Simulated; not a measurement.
This concerns the surface energy of the Be(0001) slab, the mean of its two faces. Reaction: 9 Be (hcp) → cell A.

Cell A: a slab of Be (hcp, P6₃/mmc) cut along (0001), 9 atoms, hexagonal cell of 2.26 Å (4.4 Å²), symmetry P-6m2, 14.4 Å thick under 16 Å of vacuum, in-plane vectors held at the crystal's; planes from bottom to top: Be × 9; all atoms within 0.5 Å of the crystal's sites, so no reconstruction; spin state with PBE: run without spin, k-point mesh 23×23×1.
```xyz
9
Lattice="2.2639 0.0000 0.0000 1.1320 1.9606 0.0000 0.0000 0.0000 30.1594" Properties=species:S:1:pos:R:3 pbc="T T T"
Be     0.0000     0.0000     7.8625
Be     2.2639     1.3071     9.6968
Be     0.0000     0.0000    11.4994
Be     2.2639     1.3071    13.2929
Be     0.0000     0.0000    15.0797
Be     2.2639     1.3071    16.8666
Be     0.0000     0.0000    18.6601
Be     2.2639     1.3071    20.4626
Be     0.0000     0.0000    22.2970
```

Reference: Be (hcp, P6₃/mmc), 2 atoms in the cell, a perfect crystal on lattice vectors that match the other cells', k-point mesh 23×23×13 on the run's own vectors.

Computed with an electronic-structure code (plane waves, PAW), its PAW set soft_1, cutoff 420 eV, 500 eV for r2SCAN. The structures are at rest with PBE, within the held lattices; other levels are single points on them. Neutral cells; Fermi-Dirac smearing of at most 0.10 eV in the solids, energies taken to zero width. The lattices are those relaxed with PBE, so at other levels the solids can be strained, which adds to the spread. A dispersion term (D3(BJ), or D4 for r2SCAN) was computed beside these levels and is taken off wherever the name lacks it. No zero-point or thermal terms. No structure search was made; lower ones may exist. No correction for cell size.

Q: Estimate the value that PBE returns for this input.

A: 1.80 J/m², for 9 Be (hcp) → cell A.

Q: What do the other levels give, and how wide is the spread?

A: 
```csv
Method,value (J/m²),less PBE
r2SCAN,1.86,0.06
```

The levels span 0.06 J/m², from PBE (1.80) to r2SCAN (1.86).

The program is an electronic-structure code.
